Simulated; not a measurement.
**Unnamed-code run on Rb3Bi (Fm-3m, 4 atoms in the cell): self-consistent single point**

Level of theory: LDA (PW92), PAW files made with PBE (plane waves; the unnamed code).

Input:

Unnamed-code input:
```yaml
crystal:
  lattice:
    - [0.00000000, 4.42134900, 4.42134900]
    - [4.42134900, 0.00000000, 4.42134900]
    - [4.42134900, 4.42134900, 0.00000000]
  atoms:
    - { symbol: Rb, position_ang: [6.63202350, 6.63202350, 6.63202350] }
    - { symbol: Rb, position_ang: [2.21067450, 2.21067450, 2.21067450] }
    - { symbol: Rb, position_ang: [4.42134900, 4.42134900, 4.42134900] }
    - { symbol: Bi, position_ang: [0.00000000, 0.00000000, 0.00000000] }
kpoints:
  mp_grid:
    grid: [9, 9, 9]
hamiltonian:
  xc: lda
  pseudopotentials:
    paw: { folder: ./paw }
    kind: paw
scf:
  occupations:
    method: fermi_dirac
    width: 0.1
output:
  forces: true
  eigenvalues: true
  stress: true
```

Output (repeated stretches shortened):

```
WARN basis.ecutwfc = 420 eV, the default
WARN dft: RAYON_NUM_THREADS=1 ignored (pool sized by the plan → 1); use --threads N
Pseudopotentials: kind: paw
Pseudopotential: Rb, paw, valence charge 9
Pseudopotential: Bi, paw, valence charge 15
Crystal: 4 atoms, lattice volume = 172.860 Å³
Basis set: ecut = 420 eV, 3383 PW (Γ)
Bands: 26, of which v1, the nominal top of the filled ones, is band 21 counted from 1 (20 counted from 0)
Symmetry: 48 space group operations
Space group: Fm-3m (ITA 225), of the structure as read, at distance tolerance 5.6e-5 Å
k-points: 35 of 729
PAW frozen core: Rb, regenerated for the run's functional, and the local potential with it
PAW frozen core: Bi, regenerated for the run's functional, and the local potential with it
Initial density: superposition of atomic densities (chi_scale 0.1, normalization cell, long waves kept (reshape's long-wave potential 0.00 eV rms))
Initial wavefunctions: pseudopotential atomic-orbital guess
Eigensolver: davidson
Functional: x = slater, c = lda
SCF iter   1: F=—  HF=-21602.749389 eV  |F-HF|=—  |Δ(HF+E_count)|=         —  Δρ=2.87e-2  dr2=2.88e0  ethr=3.10e-3  ⟨swp⟩=6.6  Hψ=4737  notcnv=0
all-band conjugate gradients solve this SCF's bands
preconditioner: auto → Resta (q_TF=auto, 2.155 Å⁻¹)
SCF iter   2: F=—  HF=-21601.748266 eV  |F-HF|=—  |Δ(HF+E_count)|=    1.00e0  Δρ=8.48e-3  dr2=1.59e-1  ethr=3.10e-3  ⟨swp⟩=3.0  Hψ=2112  notcnv=0
SCF iter   3: F=—  HF=-21601.714421 eV  |F-HF|=—  |Δ(HF+E_count)|=   3.38e-2  Δρ=3.81e-3  dr2=3.63e-2  ethr=3.78e-4  ⟨swp⟩=3.0  Hψ=1589  notcnv=0
SCF iter   4: F=—  HF=-21601.708680 eV  |F-HF|=—  |Δ(HF+E_count)|=   5.74e-3  Δρ=4.02e-4  dr2=2.75e-4  ethr=8.65e-5  ⟨swp⟩=2.0  Hψ=1016  notcnv=0
SCF iter   5: F=—  HF=-21601.708741 eV  |F-HF|=—  |Δ(HF+E_count)|=   6.05e-5  Δρ=9.53e-5  dr2=1.47e-5  ethr=6.56e-7  ⟨swp⟩=2.0  Hψ=1546  notcnv=0
SCF iter   6: F=—  HF=-21601.708835 eV  |F-HF|=—  |Δ(HF+E_count)|=   9.42e-5  Δρ=1.54e-5  dr2=2.85e-7  ethr=3.50e-8  ⟨swp⟩=2.0  Hψ=1542  notcnv=0
SCF iter   7: F=-21601.708835 eV  HF=-21601.708835 eV  |F-HF|=4.13e-9  |Δ(HF+E_count)|=   1.13e-7  Δρ=2.09e-6  dr2=1.25e-8  ethr=2.38e-10  ⟨swp⟩=8.6  Hψ=4972  notcnv=0
SCF 1 converged in 7 iterations: F = -21601.708835 eV  dr2 = 1.25e-8
SCF converged after 7 iterations
Free energy (F): -21601.708835 eV
Harris-Foulkes:  -21601.708835 eV  (|F-HF|=4.13e-9)
Internal energy: -21601.702232 eV  (E = F + TS)
E sigma→0 (E₀):  -21601.705533 eV
Entropy (-TS):   -0.006604 eV (-1.651 meV/atom)
Fermi energy:    5.719230 eV
--- Per-component energies (eV) ---
  E_band       = -386.927026
  E_kinetic    = 799.305796
  E_local      = -3252.842929  (includes V_loc(G=0)·N_el)
  E_nonlocal   = 988.457015
  E_hartree    = 1012.272032
  E_xc         = -517.091854
  E_vxc        = -516.030769  (∫ρ·V_xc dr)
  E_paw        = -17938.099737  (= ΣΔE_a)
  E_vpaw       = -430.365315  (= ΣTr[D̂ρ^β])
  E_aug_tail   = 0.000173  (compensation charges beyond the density's cutoff)
  E_ewald      = -2694.511683
  E_core_change = 0.808955  (= ΣΔE_core)
  E_smearing   = -0.006604  (= −TS)
  E_closure    = -0.000000  (closes the sum)
  Σ components = -21601.708835   (vs F -21601.708835, Δ=0.00e0)
--- Forces (eV/Å), atoms counted from 1 ---
  atom   1  Rb    -0.00000000     0.00000000     0.00000000
   [... zero for the other atoms too ...]
  max |Σ_I F_I| component: 6.48e-17 eV/Å
--- Stress (GPa, compression-positive) ---
       -0.642036      -0.000000       0.000000
       -0.000000      -0.642036      -0.000000
        0.000000       0.000000      -0.642036
  P = ⅓ Tr σ = -0.6420 GPa (-6.420 kbar)
  The stress holds the Pulay correction. Without it, at fixed plane waves, as pw.x and ABINIT print it: P = -0.6453 GPa
--- Band table (eV; the first three rows and the last of 35) ---
  k-point 0: bands = ["-23.0492", "-22.1540", "-22.1326", "-15.5169", "-15.5169", "-15.5169", "-15.5094", "-15.5094", "-7.1970", "-7.1970", "-7.1970", "-6.3720", "-6.3720", "-6.3720", "-6.1712", "-6.1712", "-6.1712", "-3.7368", "5.0950", "5.0950", [...]
  k-point 1: bands = ["-23.0488", "-22.1536", "-22.1334", "-15.5169", "-15.5169", "-15.5168", "-15.5094", "-15.5094", "-7.2004", "-7.2004", "-7.1999", "-6.3652", "-6.3652", "-6.3589", "-6.1926", "-6.1748", "-6.1748", "-3.7153", "4.6509", "5.0827", [...]
  k-point 2: bands = ["-23.0479", "-22.1524", "-22.1356", "-15.5169", "-15.5169", "-15.5166", "-15.5094", "-15.5094", "-7.2087", "-7.2087", "-7.2070", "-6.3473", "-6.3473", "-6.3302", "-6.2402", "-6.1849", "-6.1849", "-3.6648", "4.3192", "5.0574", [...]
  k-point 34: bands = ["-23.0451", "-22.1465", "-22.1446", "-15.5166", "-15.5164", "-15.5163", "-15.5094", "-15.5093", "-7.2728", "-7.2211", "-7.2043", "-6.4180", "-6.3367", "-6.2506", "-6.2325", "-6.1896", "-6.1875", "-3.5550", "4.4934", "4.7144", [...]
```

The run converged in 7 iterations.

The starting cell comes from a database of computed structures (which also holds hypothetical and non-ambient phases and stackings), without a prior relaxation at this level. Its lattice was rescaled by a random factor within 2.5 % of one. Spin-orbit coupling is off. The unnamed code's pressure includes its estimate of the finite-basis (Pulay) stress.
